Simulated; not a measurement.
SrSnO3 (I4/mcm, No. 140, 10 atoms in the cell; start mp-12867; a measured phase of this formula has another space group) was calculated with r²SCAN+rVV10 (PAW).

Settings: plane-wave cutoff 560 eV, 8×8×8 k mesh, Fermi–Dirac smearing 0.01 eV, scalar-relativistic PAW data made under PBE.

Cell (relaxed at this level):

```xyz
10
Lattice="-2.8277 2.8277 4.1030 2.8277 -2.8277 4.1030 2.8277 2.8277 -4.1030" Properties=species:S:1:pos:R:3 pbc="T T T"
Sr     0.0000     2.8277     2.0515
Sr     2.8277     0.0000     2.0515
Sn     0.0000     0.0000     0.0000
Sn     0.0000     0.0000     4.1030
O      1.7113    -1.1165     4.1030
O      1.1165     3.9442     0.0000
O      1.1165     1.7113     4.1030
O      1.7113     1.1165     0.0000
O      0.0000     0.0000     2.0515
O      0.0000     0.0000     6.1544
```

Question: Give the computed band gap.

Answer: 
- band gap = 2.67 eV (on the SCF k mesh)

Note: the relaxation could not lower the start's symmetry, so the cell can be a saddle point above a distorted one.

Spin–orbit coupling is not included.

The computed numbers hold no vibrational or temperature effects.

Computing time: around 2.9 core-minutes (rough).

A start named mp-… is a Materials Project structure, which need not be a measured phase.
